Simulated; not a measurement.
Band offsets of InP less GaAs at a (001) junction, both in the zinc blende type on the lattice of InP strained by -2 %, plain interfaces, from a 6/6 superlattice relaxed at PBE. Every level ran on that geometry; hybrids on coarser meshes.

Values marked by level come from PBE (plane waves to 420 eV, PAW); r2SCAN (plane waves to 500 eV, PAW); HSE06 (plane waves to 420 eV, PAW); HSE06 with spin-orbit coupling (plane waves to 420 eV, PAW). Geometries and values that name no level are of the first. Values not marked SOC have no spin–orbit coupling; PBE gaps are too small against experiment. Its k-point mesh 8×8×1, Fermi–Dirac width 0.01 eV. HSE06 ran on meshes of its own (5×5×4, 5×5×3, 4×4×1, 4×4×3); its edges and gaps are taken over the mesh and over extra points off it, mostly where PBE has its edges.

```
level      valence offset (eV)  conduction offset (eV)  alignment
---------  -------------------  ----------------------  ---------
r2SCAN                   -0.28                   +0.26     type I
HSE06                      [?]                     [?]          –
HSE06+SOC                  [?]                     [?]        [?]
```

Task: What belongs in the gaps?

Result: 
- HSE06, valence offset (eV): -0.33
- HSE06, conduction offset (eV): +0.18
- HSE06+SOC, valence offset (eV): -0.37
- HSE06+SOC, conduction offset (eV): +0.18
- HSE06+SOC, alignment: type I

Task: Why is there no PBE row?

Result: PBE closes the gap, or all but closes it, in a layer or in the superlattice, so band counts don't tell its edges and its line-up can't be trusted.
